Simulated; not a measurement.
Data:

End structure of a constructed model of the (110) surface of bcc W, a layer of Pd in place of the third plane (bottom of the slab: a bare face, its two planes held):

```yaml
crystal:
  lattice:
    - [2.75768, 0.00000, 0.00000]
    - [-0.91923, 2.59996, 0.00000]
    - [0.00000, 0.00000, 27.00000]
  atoms:
    - { symbol: W, position: [0.50000, 0.50000, 0.29663] }
    - { symbol: W, position: [0.00000, 0.00000, 0.38002] }
    - { symbol: W, position: [0.50000, 0.50000, 0.46241] }
    - { symbol: Pd, position: [0.00000, 0.00000, 0.54460] }
    - { symbol: W, position: [0.50000, 0.50000, 0.62735] }
    - { symbol: W, position: [0.00000, 0.00000, 0.70643] }
```

Set-up: 6 atoms, 11.0 Å thick at the start with caps and adatoms (thin: gaps and levels are the slab's own); mesh 14x14x1; 0.1 eV smearing; dipole correction on; 2 atoms held, the rest relaxed; start symmetry kept, larger cells not searched; no spin, no spin-orbit, no U. In PBE it is, or lies within 0.01 eV a 1x1 cell of, the lowest of the 2 structures of its composition computed so far; subsurface sites and larger cells were not tried.

Question: Give the work function of the top face at the level PBE.

Answer: 4.70 eV
